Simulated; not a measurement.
# Mg2Ge, pressure series

Consider Mg2Ge in the anti-fluorite structure (space group Fm-3m, No. 225; a = 6.367 Å).

Cell and atoms are relaxed at each pressure.

Method: r2SCAN (plane waves to 500 eV, PAW, no SOC).

```tsv
pressure (GPa)	band gap (eV)
-2	0.47
-1	0.45
0	0.44
0.3	?
0.7	0.43
1.5	0.42
3	0.40
5	0.37
7.5	0.34
```

Problem. Fit E_g = E₀ + αP + βP² to the rows shown and predict the withheld row.

Solution. Least squares on the printed values gives E₀ = 0.44 eV, α = -14.0 meV/GPa, β = 0.083 meV/GPa² (largest residual 0.00 eV); this predicts 0.44 eV, and the run gives 0.43 eV, in agreement.

Load acts through the strain it causes; cell and atoms are relaxed under it. No phonon test of stability was made. No other phases were tried under pressure.

The program is a first-principles code.
